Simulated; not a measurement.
**ZnS, point defects**

The parent structure is a 16-atom supercell of ZnS in the wurtzite structure (space group P6_3mc, No. 186) at its relaxed geometry.

```yaml
crystal:
  lattice:
    - [7.69021, 0.00000, 0.00000]
    - [-3.84511, 6.65992, 0.00000]
    - [3.84511, 6.65992, 6.30566]
  atoms:
    - { symbol: Zn, position: [0.33348, 0.16681, 0.99985] }
    - { symbol: Zn, position: [0.33348, 0.66681, 0.99985] }
    - { symbol: Zn, position: [0.83348, 0.16681, 0.99985] }
    - { symbol: Zn, position: [0.83348, 0.66681, 0.99985] }
    - { symbol: Zn, position: [0.66681, 0.83348, 0.49985] }
    - { symbol: Zn, position: [0.66681, 0.33348, 0.49985] }
    - { symbol: Zn, position: [0.16681, 0.83348, 0.49985] }
    - { symbol: Zn, position: [0.16681, 0.33348, 0.49985] }
    - { symbol: S, position: [0.70799, 0.54132, 0.62535] }
    - { symbol: S, position: [0.70799, 0.04132, 0.62535] }
    - { symbol: S, position: [0.20799, 0.54132, 0.62535] }
    - { symbol: S, position: [0.20799, 0.04132, 0.62535] }
    - { symbol: S, position: [0.04132, 0.20799, 0.12535] }
    - { symbol: S, position: [0.04132, 0.70799, 0.12535] }
    - { symbol: S, position: [0.54132, 0.20799, 0.12535] }
    - { symbol: S, position: [0.54132, 0.70799, 0.12535] }
```

One neutral defect a cell, atoms relaxed at fixed cell.

Method: DFT with PBE, PAW potentials and a 420 eV plane-wave cutoff, no spin-orbit coupling.

```json
[
 {"change": "perfect supercell", "pressure": "0.0 GPa", "largest displacement of a host atom from its site in the perfect cell": "–"},
 {"change": "H interstitial (started 2.46 Å from the nearest host atom)", "pressure": "(withheld)", "largest displacement of a host atom from its site in the perfect cell": "0.15 Å"},
 {"change": "P on a S site, symmetric start", "pressure": "0.2 GPa", "largest displacement of a host atom from its site in the perfect cell": "0.03 Å"},
 {"change": "Zn on a S site (antisite)", "pressure": "(withheld)", "largest displacement of a host atom from its site in the perfect cell": "0.28 Å"},
 {"change": "Si on a Zn site", "pressure": "(withheld)", "largest displacement of a host atom from its site in the perfect cell": "0.29 Å"}
]
```

### Question
Some entries are withheld; estimate them.

### Answer

- H interstitial (started 2.46 Å from the nearest host atom), pressure: 0.5 GPa
- Zn on a S site (antisite), pressure: 1.9 GPa
- Si on a Zn site, pressure: 2.4 GPa

Other magnetic orders, which the real material may have, were not ruled out. In so small a cell the defect repeats every few ångströms: this is an ordered compound, not a dilute defect. The mesh was chosen for an insulator and is coarse for the gapless case. Defects with a symmetric start kept the site's symmetry and may sit on a saddle; the others started slightly shaken. Starting moments died away, wholly or in part, for P on a S site, Zn on a S site (antisite) and Si on a Zn site; another magnetic solution may exist.
